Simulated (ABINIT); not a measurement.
**Several settings converged on InN (P3m1, 4 atoms in the cell)**

```
CELL_PARAMETERS angstrom
      1.76115    -3.05040     0.00000
      1.76115     3.05040     0.00000
      0.00000     0.00000     5.67150
ATOMIC_POSITIONS crystal
  In 0.66667 0.33333 0.50882
  In 0.33333 0.66667 0.00000
  N  0.66667 0.33333 0.87900
  N  0.33333 0.66667 0.37900
```

Base method: PBE, norm-conserving pseudopotentials (PseudoDojo nc-sr-05 PBE standard) (plane waves; ABINIT 10.0.3).

Base settings: pseudos = [In.upf, N.upf]; ecut = 1143 eV; occopt = 3; tsmear = 0.05 eV; ngkpt = 3 3 2; nshiftk = 1; shiftk = 0 0 0; potentials = PseudoDojo nc-sr-05 PBE standard; nband = 24; kptopt = 1.

The count of work is k-points × plane waves × bands × iterations; it is no time. 

**The cutoff for other potential files**

Level: DFT, PBE, plane waves, norm-conserving pseudopotentials (PseudoDojo nc-sr-05 PBE stringent).

In this ladder: nband = 34; potentials = PseudoDojo nc-sr-05 PBE stringent.

The second cell is the first with its lattice scaled by 0.98.

The mesh stays at the base's, so the ladder's end is converged at best in this setting alone.

Only quantities that move along the ladder and can be compared are tabulated.

```csv
ecut,free energy less the last step's (meV/atom),energy of the compressed cell less the first (meV/atom),pressure (GPa),largest difference of a force vector from the last step's (eV/Å),count of work / last
517 eV,11359.27,-20.72,-417.68,0.113,0.10
626 eV,3417.94,170.19,-168.16,0.090,0.13
789 eV,395.65,70.69,-24.28,0.010,0.20
980 eV,13.37,75.11,6.56,0.001,0.28
1143 eV,1.04,75.75,8.49,0.000,0.31
1361 eV,0.73,75.74,8.49,0.000,0.46
1714 eV,0.41,75.74,8.50,0.000,0.65
2286 eV,0.00,75.73,8.50,0.000,1.0
```

Coarsest ecut that holds the pressure within 1 GPa of the last step, with all finer ones: 1143 eV, at 0.31 of the last step's count of work; the step before is off by 1.9 GPa.

Coarsest ecut that holds the energy of the compressed cell less the first within 0.5 meV/atom of the last step, with all finer ones: 1143 eV, at 0.31 of the last step's count of work; the step before is off by 0.62 meV/atom.

Coarsest ecut that holds the forces within 0.02 eV/Å of the last step, with all finer ones: 789 eV, at 0.20 of the last step's count of work; the step before is off by 0.090 eV/Å.

The energy difference between the two cells stays within 1 meV/atom of the last step's from 980 eV on, the total only from 1361 eV on: much of the error is common to both cells and cancels.

At the lowest cutoff the pressure lies 426 GPa under the last step's, the usual sign of Pulay stress in an incomplete plane-wave basis.

**The relaxed cell against the cutoff**

On InN (P6_3mc, 4 atoms in the cell): atoms on their sites.

In this ladder: ionmov = 2; ntime = 40; tolmxf = 0.0001 Ha/bohr; optcell = 2; dilatmx = 1.08; ecutsm = 0.5 Ha.

The mesh stays at the base's, so the ladder's end is converged at best in this setting alone.

Only quantities that move along the ladder and can be compared are tabulated.

```csv
ecut,relaxed volume (Å³/atom),relaxation steps
571 eV,15.774,18
680 eV,16.058,10
789 eV,16.277,11
980 eV,16.214,6
1143 eV,16.214,6
1361 eV,16.214,6
1714 eV,16.214,6
2286 eV,16.214,6
```

Coarsest ecut that holds the relaxed volume within 0.016 Å³/atom of the last step, with all finer ones: 980 eV; the step before is off by 0.063 Å³/atom.

At the lowest cutoff the cell relaxes to a volume 2.7 % smaller than at the highest.

On the base run: the starting cell has typed, rounded lattice constants, without a prior relaxation at this level. Its lattice was rescaled by up to half a per cent. One atom was moved a little off its site on purpose. The run gives no clean gap (levels at the Fermi energy touch, overlap or are partly filled at this smearing), which alone does not show that the compound is a metal. Without a gap this mesh is coarse (it stands for a supercell whose shortest vector is 11 Å).
